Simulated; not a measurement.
Functionals compared on the (111) surface of rock-salt NbC in its 1x1 cell (cut with top plane Nb, bottom plane C), outermost plane spacing 1.29 Å in the ideal cut, in the program (plane waves, PAW). The structure was relaxed with PBE; the other rows are single points on it, each with its references at the same level. Cutoff 420 eV. The surface energy is the mean of two unlike faces.

Set-up: 10 atoms, C5Nb5, 11.7 Å thick at the start; mesh 14x14x1; 0.1 eV smearing; dipole correction on; all atoms relaxed; start symmetry kept, larger cells not searched; no spin, no spin-orbit, no U. These notes are the PBE run's.

| functional | surface energy (J/m²) | work function of the top face (eV) | rough cost of the single point |
|---|---|---|---|
| PBE | 4.04 | 4.41 | – |
| LDA | 4.59 | 4.66 | around 27 core-seconds (rough) |
| PBEsol | 4.40 | 4.49 | about 28 core-seconds (a rough figure) |
| RPBE | ___ | ___ | roughly 27 core-seconds |

Q: What belongs in the gaps?

A: 
- RPBE, surface energy (J/m²): 3.80
- RPBE, work function of the top face (eV): 4.27

The program is an electronic-structure code.
